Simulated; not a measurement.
## How far PBE and r2SCAN part for LiTaO3

The parent structure is LiTaO3 (space group R3c, No. 161; a = 5.191 Å, c = 13.914 Å (hexagonal axes)).

(Cell as relaxed with PBE.)

Levels (PAW, earlier PAW set): PBE (420 eV, spin-orbit coupling left out); r2SCAN (500 eV, scalar-relativistic without spin-orbit coupling).

Each level relaxes its own structure.

```tsv
quantity	PBE	r2SCAN
volume per atom	10.82 Å³	10.50 Å³
lattice parameter a	9.810 bohr	9.705 bohr
lattice parameter c	26.294 bohr	26.068 bohr
```

PBE's volume per atom lies 0.32 Å³ above r2SCAN's (3.1 %); PBE's lattice parameter a lies 0.1044 bohr above r2SCAN's (1.1 %); PBE's lattice parameter c lies 0.226 bohr above r2SCAN's (0.9 %). Neither level is exact; r2SCAN is the comparison here, not a measurement.

Whether these cells are dynamically stable was not tested.
